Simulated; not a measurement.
**The (111) surface of rock-salt PbTe in its 1x1 cell (cut with top plane Te, bottom plane Te), relaxed from an ideal cut (the real face may reconstruct), outermost plane spacing 1.90 Å in the ideal cut (one of several cuts of this face), with 1 Te a cell over the bulk's ratio, from a spin-polarised start**

These are PBE (plane waves to 420 eV, PAW) values and carry that method's errors.

Set-up: 7 atoms, Pb3Te4, 11.4 Å thick at the start; mesh 6x6x1; 0.025 eV smearing; dipole correction on; all atoms relaxed; start symmetry kept, larger cells not searched; spin-polarised from one start with parallel moments (other orders not tried), no spin-orbit, no U. The slab shows no gap over 0.04 eV on its mesh. The starting moment vanished.

```json
{
 "work_function_of_the_top_face": "5.50 eV",
 "ionisation potential (bulk valence edge below the top vacuum level)": "5.53 eV",
 "energy_released_by_relaxation": "0.40 eV",
 "cost": "around 4 core-minutes (rough)"
}
```
